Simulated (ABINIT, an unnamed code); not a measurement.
An ABINIT input for a self-consistent single point of GaFe3 (Pm-3m, 4 atoms in the cell) (DFT, LDA (PW92), plane waves, PAW (JTH v2.0 LDA PAW)):

```
# GaFe3, JTH v2.0 LDA PAW
pp_dirpath "./"
pseudos "Ga.LDA_PW-JTH.xml, Fe.LDA_PW-JTH.xml"
acell 3*1.0 Angstrom
rprim
         3.5652690000    0.0000000000    0.0000000000
         0.0000000000    3.5652690000    0.0000000000
         0.0000000000    0.0000000000    3.5652690000
natom 4
ntypat 2
znucl 31 26
typat 1 2 2 2
xred
         0.0000000000    0.0000000000    0.0000000000
         0.0000000000    0.5000000000    0.5000000000
         0.5000000000    0.0000000000    0.5000000000
         0.5000000000    0.5000000000    0.0000000000
ecut 30 Ha
pawecutdg 60 Ha
pawxcdev 0
ixc 7
nsppol 2
spinat
      0 0 0
      0 0 4
      0 0 4
      0 0 4
occopt 7
tsmear 0.272 eV
nband 47
kptopt 1
ngkpt 6 6 6
nshiftk 1
shiftk 0 0 0
nstep 60
tolvrs 1.0e-10
prtwf 0
prtden 0
prtvol 1
enunit 2
```

Question: Give the unnamed-code input for the same structure, mesh, smearing and functional.

Answer: One input that does it (others would too):

Unnamed-code input:
```yaml
crystal:
  lattice:
    - [3.56526900, 0.00000000, 0.00000000]
    - [0.00000000, 3.56526900, 0.00000000]
    - [0.00000000, 0.00000000, 3.56526900]
  atoms:
    - { symbol: Ga, position: [0.00000000, 0.00000000, 0.00000000] }
    - { symbol: Fe, position: [0.00000000, 0.50000000, 0.50000000], spin: 4.0 }
    - { symbol: Fe, position: [0.50000000, 0.00000000, 0.50000000], spin: 4.0 }
    - { symbol: Fe, position: [0.50000000, 0.50000000, 0.00000000], spin: 4.0 }
kpoints:
  mp_grid:
    grid: [6, 6, 6]
hamiltonian:
  xc: lda
  pseudopotentials:
    paw: { folder: ./paw }
    kind: paw
magnetization:
  spin_polarized: true
scf:
  occupations:
    method: gaussian
    width: 0.02 Ry
output:
  forces: true
  eigenvalues: true
  stress: true
```

Basis, cutoffs, solver keys and any potentials are the target program's own. This input uses DFT, LDA (PW92), plane waves, PAW files made with PBE. LDA parametrisations can differ slightly between programs. The width in Ry is rounded to four decimals. Both were run: pressure -4.28 GPa in ABINIT and -3.65 in the unnamed code; size of the net moment 1.60 μB/atom in ABINIT and 1.59 in the unnamed code. The unnamed code's pressure is the one without its finite-basis correction.

On the unnamed code: the starting cell comes from a database of computed structures (which also holds hypothetical and non-ambient phases and stackings), without a prior relaxation at this level. For this run, on top of that: lattice scaled by 0.98. The magnetic order is the one reached from the typed start; others were not searched systematically. With a pressure of about -4 GPa the cell is away from its equilibrium volume at this level.

On ABINIT: the starting cell comes from a database of computed structures (which also holds hypothetical and non-ambient phases and stackings), without a prior relaxation at this level. For this run, on top of that: lattice scaled by 0.98. The magnetic order is the one reached from the typed start; others were not searched systematically. With a pressure of about -4 GPa the cell is away from its equilibrium volume at this level.
